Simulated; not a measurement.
Start of a relaxation of rock salt GaN, (110) cell, strained to NbN (GaN held in this type, which need not be the stable form; held in plane at the lattice of NbN) (the substrate's cell is 0.2 % off cubic on its mesh, so the two in-plane strains differ):

```xyz
4
Lattice="3.1284 0.0000 0.0000 0.0000 4.4167 0.0000 0.0000 0.0000 2.9363" Properties=species:S:1:pos:R:3 pbc="T T T"
Ga     0.0000     0.0000     0.0000
N      0.0000     2.2083     0.0000
Ga     1.5642     2.2083     1.4682
N      1.5642     0.0000     1.4682
```

Computed with PBE (plane waves to 420 eV, PAW). No spin–orbit coupling. Its k-point mesh 10×7×11, Fermi–Dirac width 0.01 eV.

Held fixed: cell quantities a, b, angles; free forces relaxed under 0.01 eV/Å.

Problem. What does it relax into, and how much energy is released?

Solution. The energy falls by 0.013 eV, and the end has space group Immm, which the start had and the run cannot lower.

```xyz
4
Lattice="3.1284 0.0000 0.0000 0.0000 4.4167 0.0000 0.0000 0.0000 2.9814" Properties=species:S:1:pos:R:3 pbc="T T T"
Ga     0.0000     0.0000     0.0000
N      0.0000     2.2083     0.0000
Ga     1.5642     2.2083     1.4907
N      1.5642     0.0000     1.4907
```
